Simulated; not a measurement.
Surface energy of the (111) surface of fcc Pd in its 1x1 cell, outermost plane spacing 2.28 Å in the ideal cut, worked from total energies, which count from the potentials' own zero.

Method: PBE (plane waves to 420 eV, PAW).

Set-up: 10 atoms, 20.5 Å thick at the start; mesh 15x15x1; 0.1 eV smearing; dipole correction on; all atoms relaxed; held to the start's symmetry, so lower structures may exist; no spin, no spin-orbit, no U.

| quantity | value |
|---|---|
| slab, Pd10 | -69727.4094 eV |
| bulk cell, Pd, on the slab's in-plane mesh | -6972.8559 eV |
| area of one face | 6.735 Å² |

Question: What surface energy follows, as the mean over the slab's two faces?

Answer: the slab holds N = 10 bulk cells, so E(slab) − N·E(bulk) = 1.150 eV. Divided by 2A = 13.47 Å² this is 85.4 meV/Å², and with 1 eV/Å² = 16.02 J/m², γ = 1.37 J/m².
